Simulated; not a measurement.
Output of an unnamed-code run (abridged):

```
WARN basis.ecutwfc = 500 eV, the default
WARN dft: RAYON_NUM_THREADS=1 ignored (pool sized by the plan → 1); use --threads N
Pseudopotentials: kind: paw
Pseudopotential: Cu, paw, valence charge 19
Pseudopotential: Cr, paw, valence charge 14
Pseudopotential: Se, paw, valence charge 16
Crystal: 14 atoms, lattice volume = 276.136 Å³
Basis set: ecut = 500 eV, 6975 PW (Γ), exchange–correlation on 216×216×216 points (64 copies of the dense FFT grid, shifted against one another)
Bands: 141, of which v1, the nominal top of the filled ones, is band 111 counted from 1 (110 counted from 0)
Symmetry: 48 space group operations
Space group: Fd-3m (ITA 227), of the structure as read, at distance tolerance 6.5e-5 Å
Magnetic group: BNS 227.128 (UNI 1630), of the structure as read, at distance tolerance 6.5e-5 Å
k-points: 4 of 27
PAW frozen core: Cu, regenerated for the run's functional
PAW frozen core: Cr, regenerated for the run's functional
PAW frozen core: Se, regenerated for the run's functional
Initial density: superposition of atomic densities (chi_scale 0.1, normalization cell, long waves kept (reshape's long-wave potential 0.09 eV rms))
Starting moments: Σ|m| = 12 μB on 4 of 14 sites
Initial wavefunctions: pseudopotential atomic-orbital guess
Eigensolver: davidson
Functional: x = r2scan, c = r2scan; τ floored in thin density (d = 2e-4 eV/Å³)
SCF iter   1: F=—  HF=-70644.394146 eV  |F-HF|=—  |Δ(HF+E_count)|=         —  Δρ=2.37e-1 (↑2.37e-1 ↓1.87e-1)  dr2=5.28e2  dr2_τ=5.25e-1  dr2_m=2.49e0  M=11.348 μB ∫|m|=13.865 μB  β_m=1.00  ethr=3.10e-3  ⟨swp⟩=5.1  Hψ=3838  notcnv=0
Mixer restart at iter 1: flushing history
all-band conjugate gradients solve this SCF's bands
preconditioner: auto → Kerker (q_TF=auto, 2.631 Å⁻¹)
spin=Collinear: Kerker preconditioning applied to the charge; magnetization (m = ρ↑ − ρ↓) channel mixes plain (no charge-response kernel on spin).
SCF iter   2: F=—  HF=-70650.710300 eV  |F-HF|=—  |Δ(HF+E_count)|=    6.32e0  Δρ=1.27e-1 (↑1.27e-1 ↓8.05e-2)  dr2=6.04e1  dr2_τ=6.03e-1  dr2_m=1.81e0  M=10.272 μB ∫|m|=13.600 μB  β_m=1.00  ethr=3.10e-3  ⟨swp⟩=4.0  Hψ=3607  notcnv=0  defer=136  κ⁻¹=1.0e0(r=1)
   [... lines left out ...]
SCF iter  20: F=—  HF=-70628.303224 eV  |F-HF|=—  |Δ(HF+E_count)|=   8.05e-6  S|Δr|=    0.00e0  Δρ=7.01e-6 (↑7.01e-6 ↓5.74e-6)  dr2=2.90e-7  dr2_τ=1.99e-9  dr2_m=2.47e-8  M=10.962 μB ∫|m|=14.596 μB  β_m=1.20  ethr=8.12e-10  ⟨swp⟩=2.0  Hψ=1866  [...]
SCF iter  21: F=—  HF=-70628.303227 eV  |F-HF|=—  |Δ(HF+E_count)|=   2.59e-6  S|Δr|=    0.00e0  Δρ=8.19e-6 (↑8.19e-6 ↓6.98e-6)  dr2=4.90e-7  dr2_τ=8.00e-10  dr2_m=2.44e-9  M=10.962 μB ∫|m|=14.595 μB  β_m=1.20  ethr=4.50e-11  ⟨swp⟩=10.1  Hψ=5485  [...]
SCF iter  22: F=—  HF=-70628.303227 eV  |F-HF|=—  |Δ(HF+E_count)|=   8.06e-8  S|Δr|=    0.00e0  Δρ=6.52e-6 (↑6.52e-6 ↓4.28e-6)  dr2=2.64e-7  dr2_τ=3.98e-10  dr2_m=4.77e-9  M=10.962 μB ∫|m|=14.594 μB  β_m=1.20  ethr=1.30e-10  ⟨swp⟩=2.0  Hψ=1251  [...]
SCF iter  23: F=-70628.303227 eV  HF=-70628.303227 eV  |F-HF|=3.30e-8  |Δ(HF+E_count)|=   1.43e-8  S|Δr|=    0.00e0  Δρ=3.07e-6 (↑3.07e-6 ↓1.98e-6)  dr2=5.83e-8  dr2_τ=1.08e-10  dr2_m=9.96e-10  M=10.962 μB ∫|m|=14.594 μB  ethr=4.50e-11  ⟨swp⟩=2.0  [...]
SCF 1 converged in 23 iterations: F = -70628.303227 eV  dr2 = 5.83e-8
Stability not checked (fill_not_monotonic)
SCF converged after 23 iterations
Magnetization: 10.9620 μB (116.4810 up, 105.5190 down)
Absolute magnetization: 14.5137 μB (∫|ρ↑−ρ↓|, with the PAW one-centre terms)
Spin contamination: 0.9902 ħ² per cell (⟨S²⟩ above its minimum at these occupations)
Per-site moments (μB) at R_I (Å): [(-0.11260146885039539, 0.9777645304770621), (-0.11260146885039499, 0.9777645304770621), (2.8503404678769044, 1.0354514673163238), (2.850340467876903, 1.0354514673163235), (2.850340467876903, 1.0354514673163235), [...]
Free energy (F): -70628.303227 eV
Harris-Foulkes:  -70628.303227 eV  (|F-HF|=3.30e-8)
Internal energy: -70628.307912 eV  (E = F + TS)
E sigma→0 (E₀):  -70628.304789 eV
Entropy (-TS):   0.004686 eV (0.335 meV/atom)
Fermi energy:    9.960717 eV
Step filling:    the computed levels leave a gap of 0.0000 eV = 0.0 smearing widths
--- Per-component energies (eV) ---
  E_band       = -5026.520464
  E_kinetic    = 2920.355850
  E_local      = -35877.522861  (includes V_loc(G=0)·N_el)
  E_nonlocal   = -3628.573043
  E_hartree    = 16843.456990
  E_xc         = -1501.136640
  E_vxc        = -1888.505541  (∫ρ·V_xc dr)
  E_paw        = -23588.558099  (= ΣΔE_a)
  E_vpaw       = -347.418002  (= ΣTr[D̂ρ^β])
  E_aug_tail   = -0.000566  (compensation charges beyond the density's cutoff)
  E_vtau       = 108.206813  (kinetic-family band-sum trace: ∫τ·v_τ [+ j·A + Jᵃ·Aᵃ] dr)
  E_ewald      = -25780.519855
  E_core_change = -15.809687  (= ΣΔE_core)
  E_smearing   = 0.004686  (= −TS)
  E_closure    = -0.000000  (closes the sum)
  Σ components = -70628.303227   (vs F -70628.303227, Δ=0.00e0)
--- Forces (eV/Å), atoms counted from 1 ---
   [... lines left out ...]
--- Stress (GPa, compression-positive) ---
        1.081379      -0.000000       0.000000
        0.000000       1.081379      -0.000000
        0.000000       0.000000       1.081379
  P = ⅓ Tr σ = 1.0814 GPa (10.814 kbar)
  The stress holds the Pulay correction. Without it, at fixed plane waves, as pw.x and ABINIT print it: P = 1.0384 GPa
--- Band table (eV; the first three rows and the last of 8) ---
  k-point 0 ↑: bands = ["-105.7788", "-105.7788", "-65.6948", "-65.6938", "-65.6938", "-65.6938", "-61.6192", "-61.6192", "-61.6192", "-61.6192", "-61.6192", "-61.6192", "-38.1578", "-38.1571", "-38.1567", "-38.1567", "-38.1567", "-38.1558", [...]
  k-point 1 ↑: bands = ["-105.7788", "-105.7788", "-65.6947", "-65.6940", "-65.6939", "-65.6939", "-61.6192", "-61.6192", "-61.6192", "-61.6192", "-61.6192", "-61.6192", "-38.1575", "-38.1571", "-38.1566", "-38.1565", "-38.1565", "-38.1560", [...]
  k-point 2 ↑: bands = ["-105.7788", "-105.7788", "-65.6946", "-65.6941", "-65.6939", "-65.6939", "-61.6192", "-61.6192", "-61.6192", "-61.6192", "-61.6192", "-61.6192", "-38.1574", "-38.1570", "-38.1566", "-38.1565", "-38.1565", "-38.1562", [...]
  k-point 3 ↓: bands = ["-105.9871", "-105.9871", "-61.8545", "-61.8542", "-61.8538", "-61.8538", "-61.8228", "-61.8228", "-61.8228", "-61.8228", "-61.8228", "-61.8228", "-38.1849", "-38.1847", "-38.1841", "-38.1840", "-38.1838", "-38.1837", [...]
```

The structure:

```
CELL_PARAMETERS angstrom
      0.00000     5.16850     5.16850
      5.16850     0.00000     5.16850
      5.16850     5.16850     0.00000
ATOMIC_POSITIONS crystal
  Cu 0.75000 0.75000 0.75000
  Cu 0.50000 0.50000 0.50000
  Cr 0.12500 0.12500 0.12500
  Cr 0.62500 0.12500 0.12500
  Cr 0.12500 0.12500 0.62500
  Cr 0.12500 0.62500 0.12500
  Se 0.88239 0.88239 0.88239
  Se 0.89717 0.36761 0.36761
  Se 0.88239 0.88239 0.35283
  Se 0.36761 0.89717 0.36761
  Se 0.35283 0.88239 0.88239
  Se 0.36761 0.36761 0.36761
  Se 0.88239 0.35283 0.88239
  Se 0.36761 0.36761 0.89717
```
Moments meant for the start (each program seeds them in its own way; μB, in the order of the atoms Cu Cu Cr Cr Cr Cr Se Se Se Se Se Se Se Se): 0.0 0.0 3.0 3.0 3.0 3.0 0.0 0.0 0.0 0.0 0.0 0.0 0.0 0.0.

Reconstruct the input of this run.

Other spellings and defaults could give the same log, and not every line can be read from it. The input that was run (DFT, r2SCAN, plane waves, default PAW files made with PBE):

Unnamed-code input:
```yaml
# Cr2CuSe4
crystal:
  lattice:
    - [0.000000, 5.168500, 5.168500]
    - [5.168500, 0.000000, 5.168500]
    - [5.168500, 5.168500, 0.000000]
  atoms:
    - { symbol: Cu, position: [0.750000, 0.750000, 0.750000] }
    - { symbol: Cu, position: [0.500000, 0.500000, 0.500000] }
    - { symbol: Cr, position: [0.125000, 0.125000, 0.125000], spin: 3.0 }
    - { symbol: Cr, position: [0.625000, 0.125000, 0.125000], spin: 3.0 }
    - { symbol: Cr, position: [0.125000, 0.125000, 0.625000], spin: 3.0 }
    - { symbol: Cr, position: [0.125000, 0.625000, 0.125000], spin: 3.0 }
    - { symbol: Se, position: [0.882390, 0.882390, 0.882390] }
    - { symbol: Se, position: [0.897170, 0.367610, 0.367610] }
    - { symbol: Se, position: [0.882390, 0.882390, 0.352830] }
    - { symbol: Se, position: [0.367610, 0.897170, 0.367610] }
    - { symbol: Se, position: [0.352830, 0.882390, 0.882390] }
    - { symbol: Se, position: [0.367610, 0.367610, 0.367610] }
    - { symbol: Se, position: [0.882390, 0.352830, 0.882390] }
    - { symbol: Se, position: [0.367610, 0.367610, 0.897170] }
kpoints:
  mp_grid: { grid: [3, 3, 3] }
hamiltonian:
  xc: r2scan
  pseudopotentials: { kind: paw }
magnetization:
  spin_polarized: true
scf:
  occupations: { method: cold, width: 0.136 }
output:
  forces: true
  eigenvalues: true
  stress: true
```

The starting cell comes from a database of published, mostly measured structures (it also holds non-ambient and calculated ones), without a prior relaxation at this level. The magnetic order is the one reached from the typed start; others were not searched systematically. The unnamed code's pressure includes its estimate of the finite-basis (Pulay) stress.

The unnamed code is a first-principles code.
